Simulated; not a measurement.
(ZnS)6/(ZnSe)6 wurtzite (0001) superlattice on ZnS (ZnS and ZnSe held in this type, which need not be the stable form)

A (0001) superlattice of 6 layers of ZnS and 6 of ZnSe (both in the wurtzite type), in-plane lattice that of ZnS; the cell holds Zn12S6Se6 (ZnS and ZnSe held in this type, which need not be the stable form). Offsets are the edge of ZnSe less that of ZnS.

Values marked by level come from PBE (plane waves to 420 eV, PAW); HSE06 (plane waves to 420 eV, PAW). Geometries and values that name no level are of the first. No spin–orbit coupling; PBE gaps are too small against experiment. Its k-point mesh 9×9×1, Fermi–Dirac width 0.01 eV. HSE06 ran on meshes of its own (6×6×3); its edges and gaps are taken over the mesh and over extra points off it, mostly where PBE has its edges.

| Property | Value |
|---|---|
| period | 39.46 Å |
| in-plane lattice vector | 3.845 Å |
| strain of bulk ZnSe held on this lattice, in plane and along the normal | -5.01 %, then +3.03 % |
| PBE gap of the superlattice over the mesh and listed points off it | 1.19 eV |
| slope of the mean potential energy in ZnS | +0.8 MV/cm × e |
| slope of the mean potential energy in ZnSe | -0.7 MV/cm × e |
| valence offset, ZnSe less ZnS (PBE) | +0.87 eV |
| valence offset, ZnSe less ZnS (HSE06 edges on the PBE line-up) | +0.97 eV |

```xyz
24
Lattice="3.8449 0.0000 0.0000 -1.9225 3.3298 0.0000 0.0000 0.0000 39.4568" Properties=species:S:1:pos:R:3 pbc="T T T"
Zn     0.0000     2.2199     0.0337
S      0.0000     2.2199     2.3805
Zn     1.9225     1.1099     3.1741
S      1.9225     1.1099     5.5328
Zn     0.0000     2.2199     6.3269
S      0.0000     2.2199     8.6853
Zn     1.9225     1.1099     9.4794
S      1.9225     1.1099    11.8378
Zn     0.0000     2.2199    12.6318
S      0.0000     2.2199    14.9903
Zn     1.9225     1.1099    15.7847
S      1.9225     1.1099    18.1436
Zn     0.0000     2.2199    18.9333
Se     0.0000     2.2199    21.4114
Zn     1.9225     1.1099    22.3706
Se     1.9225     1.1099    24.8345
Zn     0.0000     2.2199    25.7934
Se     0.0000     2.2199    28.2575
Zn     1.9225     1.1099    29.2166
Se     1.9225     1.1099    31.6808
Zn     0.0000     2.2199    32.6400
Se     0.0000     2.2199    35.1043
Zn     1.9225     1.1099    36.0631
Se     1.9225     1.1099    38.5263
```
